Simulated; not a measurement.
## The (100) surface of silicon, p(2x2) alternately buckled dimers (bottom of the slab: dihydride, held)

Computed with r2SCAN, at the PBE geometry (plane waves to 500 eV, PAW).

Model: 40-atom slab, 10.7 Å thick at the start with caps and adatoms (thin: gaps and levels are the slab's own), 4x4x1 mesh, Fermi-Dirac 0.025 eV, dipole correction, single point; on the structure that PBE left under its start's symmetry; no spin, no spin-orbit, no U. In PBE it is, or lies within 0.01 eV a 1x1 cell of, the lowest of the 5 structures of its composition computed so far; subsurface sites and larger cells were not tried.

```yaml
gap_of_the_slab_on_its_k_mesh: 0.39 eV
highest_filled_level_below_the_top_vacuum_level: 5.35 eV
cost: about 5 core-minutes (a rough figure)
```
